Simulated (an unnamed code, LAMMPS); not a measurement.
**Amorphous Si, 1000 atoms, melt quenched at 30 K/ps, density 0.99 of the crystal's**

Cell 27.44 × 27.44 × 27.44 Å, Si1000, 1000 atoms. Prepared with modified Tersoff potential of Kumagai et al. (Si.tersoff.mod) run with LAMMPS: melt at 3000 K, cooled from 1900 to 500 K at 30 K/ps at fixed volume, minimised. 

That structure was relaxed on with PBE, support functions at accuracy medium on the grid of 420 eV (unnamed code). Basis: localised support functions (accuracy medium) on a full density matrix. k-points: zone centre alone; occupations: Fermi-Dirac, 0.030 eV; spin polarisation not allowed. No spin-orbit coupling.

The relaxation was stopped after a set number of steps, with force components up to 0.318 eV/Å left.

Task: What does DFT change in the classical structure?

Result: The energy falls by 21.4 meV an atom over 18 steps; atoms move by 0.216 Å root mean square, 1.54 Å at most.
```csv
quantity,classical minimum,after DFT steps
3-fold atoms (%),0.1,0.9
4-fold atoms (%),81.0,88.6
5-fold atoms (%),18.3,10.2
6-fold atoms (%),0.6,0.2
7-fold atoms (%),0.0,0.1
spread of bond angles (°),16.2,14.8
"energy over the crystal(s), each by its own level (eV/atom)",0.245,0.236
```
